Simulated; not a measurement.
A set of cells, compared by their work function (top / bottom face where they differ).

Cell A: a slab of W (bcc, Im-3m) cut along (100), 11 atoms, square cell of 3.18 Å (10.1 Å²), symmetry P4/mmm within 0.02 Å, 15.6 Å thick under 16 Å of vacuum, in-plane vectors held at the crystal's; planes from bottom to top: W × 11; all atoms within 0.5 Å of the crystal's sites, in a cell too small to show a reconstruction; spin state with PBE: run without spin, k-point mesh 15×15×1.
```yaml
crystal:
  lattice:
    - [3.18384, 0.00000, 0.00000]
    - [0.00000, 3.18384, 0.00000]
    - [0.00000, 0.00000, 31.91918]
  atoms:
    - { symbol: W, position: [0.00000, 0.00000, 0.25571] }
    - { symbol: W, position: [0.50000, 0.50000, 0.29969] }
    - { symbol: W, position: [0.00000, 0.00000, 0.35095] }
    - { symbol: W, position: [0.50000, 0.50000, 0.40016] }
    - { symbol: W, position: [0.00000, 0.00000, 0.45025] }
    - { symbol: W, position: [0.50000, 0.50000, 0.50000] }
    - { symbol: W, position: [0.00000, 0.00000, 0.54975] }
    - { symbol: W, position: [0.50000, 0.50000, 0.59984] }
    - { symbol: W, position: [0.00000, 0.00000, 0.64905] }
    - { symbol: W, position: [0.50000, 0.50000, 0.70031] }
    - { symbol: W, position: [0.00000, 0.00000, 0.74429] }
```

Cell B: a slab of W (bcc, Im-3m) cut along (100), 22 atoms, square cell of 4.50 Å (20.3 Å²), symmetry Pmna within 0.02 Å, 15.7 Å thick under 16 Å of vacuum, in-plane vectors held at the crystal's; planes from bottom to top: W2 × 11; all atoms within 0.5 Å of the crystal's sites, the outermost ones shifted sideways in alternate directions into zigzag chains, the (√2×√2)R45° reconstruction of W(100), which the cell of A can't hold; spin state with PBE: run without spin, k-point mesh 10×10×1.
```
CELL_PARAMETERS angstrom
      4.50262     0.00000     0.00000
      0.00000     4.50262     0.00000
      0.00000     0.00000    31.91918
ATOMIC_POSITIONS crystal
  W  0.05917 0.00000 0.25386
  W  0.50915 0.00000 0.30038
  W  0.00345 0.00000 0.35058
  W  0.50024 0.00000 0.40026
  W  0.00029 0.00000 0.45020
  W  0.50000 0.00000 0.50000
  W  0.99970 0.00000 0.54980
  W  0.49975 0.00000 0.59974
  W  0.99655 0.00000 0.64942
  W  0.49085 0.00000 0.69962
  W  0.94083 0.00000 0.74614
  W  0.44083 0.50000 0.25386
  W  0.99085 0.50000 0.30038
  W  0.49655 0.50000 0.35058
  W  0.99976 0.50000 0.40026
  W  0.49971 0.50000 0.45020
  W  0.00000 0.50000 0.50000
  W  0.50030 0.50000 0.54980
  W  0.00025 0.50000 0.59974
  W  0.50345 0.50000 0.64942
  W  0.00915 0.50000 0.69962
  W  0.55917 0.50000 0.74614
```

Plane-wave PAW calculations with the program, its PAW set soft_1, cutoff 420 eV, 500 eV for r2SCAN. The structures are at rest with PBE, within the held lattices; other levels are single points on them. Neutral cells; Fermi-Dirac smearing of at most 0.10 eV in the solids, energies taken to zero width. The lattices are those relaxed with PBE, so at other levels the solids can be strained, which adds to the spread. Larger cells are relaxed from a start prepared with the learned potential CHGNet till forces fall under 0.03 eV/Å, which some starts already meet. No structure search was made; lower ones may exist. The runs are scalar-relativistic, without spin-orbit coupling. Values are for these cell sizes. A dispersion term ran beside these levels; it doesn't touch the electrons. Vacuum level less Fermi level; the slabs are metallic.

Question: What does PBE give for the work function (top / bottom face where they differ) of each cell (eV)?

Answer: 
```csv
cell,PBE
A,4.10
B,4.32
```

With PBE the top face's value of B exceeds that of A by 0.22 eV.

Question: Does the picture change with the functional?

Answer: 
```csv
system,r2SCAN
A,4.06
B,4.31
```

With r2SCAN the top face's value of B exceeds that of A by 0.25 eV.
